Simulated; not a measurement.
Starting structure for CO on the 1x1 (10-10) surface of wurtzite GaN (cut with top plane Ga + N), one in a 2x1 cell, started at the site 'top Ga'.

```xyz
34
Lattice="6.4370 0.0000 0.0000 0.0000 5.2431 0.0000 0.0000 0.0000 28.5000" Properties=species:S:1:pos:R:3 pbc="T T T"
Ga     1.6092     5.3905     9.8846
Ga     4.8277     5.3905     9.8846
N      1.6092     1.9573     9.6229
N      4.8277     1.9573     9.6229
Ga     0.0000     2.5832    10.4285
Ga     3.2185     2.5832    10.4285
N      0.0000     4.5528    10.5107
N      3.2185     4.5528    10.5107
Ga     0.0000     5.2433    12.4420
Ga     3.2185     5.2433    12.4420
N      0.0000     1.9626    12.3899
N      3.2185     1.9626    12.3899
Ga     1.6092     2.5945    13.2937
Ga     4.8277     2.5945    13.2937
N      1.6092     4.5739    13.3201
N      4.8277     4.5739    13.3201
Ga     1.6092     5.2160    15.2063
Ga     4.8277     5.2160    15.2063
N      1.6092     1.9523    15.1799
N      4.8277     1.9523    15.1799
Ga     0.0000     2.6217    16.0580
Ga     3.2185     2.6217    16.0580
N      0.0000     4.5842    16.1101
N      3.2185     4.5842    16.1101
Ga     0.0000     5.2047    18.0715
Ga     3.2185     5.2047    18.0715
N      0.0000     1.9312    17.9893
N      3.2185     1.9312    17.9893
Ga     1.6092     2.7690    18.6154
Ga     4.8277     2.7690    18.6154
N      1.6092     4.5788    18.8771
N      4.8277     4.5788    18.8771
C      1.6092     2.7690    21.0771
O      1.6092     2.7690    22.2271
```

All values below come from PBE with D3(BJ) dispersion (plane waves to 420 eV, PAW).

Set-up: 34 atoms, 9.3 Å thick at the start under the adsorbate (thin: gaps and levels are the slab's own); mesh 3x4x1; 0.01 eV smearing; dipole correction on; 16 atoms held, the rest relaxed; start symmetry kept, larger cells not searched; no spin, no spin-orbit, no U. Held atoms (counted from 1): 1, 2, 3, 4, 5, 6, 7, 8, 9, 10, 11, 12, 13, 14, 15, 16.

### Question
Which atoms move most when this structure relaxes, how far, and what energy is gained?

### Answer
the energy falls by 0.72 eV. At the end it is bonded to Ga + N. In D3-corrected PBE it is, or lies within 0.03 eV of, the lowest of the starts that converged. Moves over a fifth of the largest (Å, atoms counted from 1):

```tsv
atom	Δx	Δy	Δz
O34	0.00	-2.75	-1.00
C33	0.00	-2.47	-1.02
Ga29	0.00	-0.41	0.45
```

Path of the relaxation:

```json
[
 {"step": "1", "E − E_final (eV)": "0.716"},
 {"step": "5", "E − E_final (eV)": "0.523"},
 {"step": "8", "E − E_final (eV)": "0.499"},
 {"step": "12", "E − E_final (eV)": "0.427"},
 {"step": "15", "E − E_final (eV)": "0.369"},
 {"step": "19", "E − E_final (eV)": "0.277"},
 {"step": "23", "E − E_final (eV)": "0.004"},
 {"step": "27", "E − E_final (eV)": "0.000"}
]
```
